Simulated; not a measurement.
```yaml
crystal:
  lattice:
    - [3.65252, 0.00000, 0.00000]
    - [-1.82626, 3.16317, 0.00000]
    - [0.00000, 0.00000, 30.05399]
  atoms:
    - { symbol: Be, position: [0.00000, 0.00000, 0.00002] }
    - { symbol: Se, position: [0.00000, 0.00000, 0.07497] }
    - { symbol: Be, position: [0.66667, 0.33333, 0.10002] }
    - { symbol: Se, position: [0.66667, 0.33333, 0.17455] }
    - { symbol: Be, position: [0.33333, 0.66667, 0.19966] }
    - { symbol: Se, position: [0.33333, 0.66667, 0.27460] }
    - { symbol: Be, position: [0.66667, 0.33333, 0.29983] }
    - { symbol: Se, position: [0.66667, 0.33333, 0.37472] }
    - { symbol: Be, position: [0.33333, 0.66667, 0.39994] }
    - { symbol: Se, position: [0.33333, 0.66667, 0.47484] }
    - { symbol: Be, position: [0.66667, 0.33333, 0.50006] }
    - { symbol: Se, position: [0.66667, 0.33333, 0.57496] }
    - { symbol: Be, position: [0.33333, 0.66667, 0.60018] }
    - { symbol: Se, position: [0.33333, 0.66667, 0.67508] }
    - { symbol: Be, position: [0.66667, 0.33333, 0.70031] }
    - { symbol: Se, position: [0.66667, 0.33333, 0.77520] }
    - { symbol: Be, position: [0.33333, 0.66667, 0.80043] }
    - { symbol: Se, position: [0.33333, 0.66667, 0.87533] }
    - { symbol: Be, position: [0.66667, 0.33333, 0.90038] }
    - { symbol: Se, position: [0.66667, 0.33333, 0.97491] }
```

All values below come from PBE (plane waves to 420 eV, PAW). No spin–orbit coupling; PBE gaps are too small against experiment. Its k-point mesh 9×9×2, Fermi–Dirac width 0.01 eV.

### Question
Which polytype is this, and how does it compare with the cubic form?

### Answer
BeSe 10H (hchhhhhhhc), stacking ACBCBCBCBC, hexagonality 80 %, space group P3m1 (a stacking that need not occur in nature); +4.7 meV/atom against 3C, layer spacing over a = 0.8228 (ideal 0.8165).
